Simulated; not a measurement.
**Ga_Cu in chalcopyrite CuGaSe2**

The numbers are results of PBE, PAW (plane waves to 420 eV), not measurements. Details: 64-site cell; 2×2×2 shifted k-points; start: the Cu site; no Hubbard U; the functional closes the host's gap; energies good to tenths of an eV.

Neighbours after relaxation, in Å: of the Ga atom: Se 2.67, Se 2.67, Se 2.67, Se 2.67.

| charge | moment (μB) | largest move off a lattice site (Å) |
|---|---|---|
| 0 | not spin-polarised | 0.25 |

All states together cost roughly 60 core-minutes.
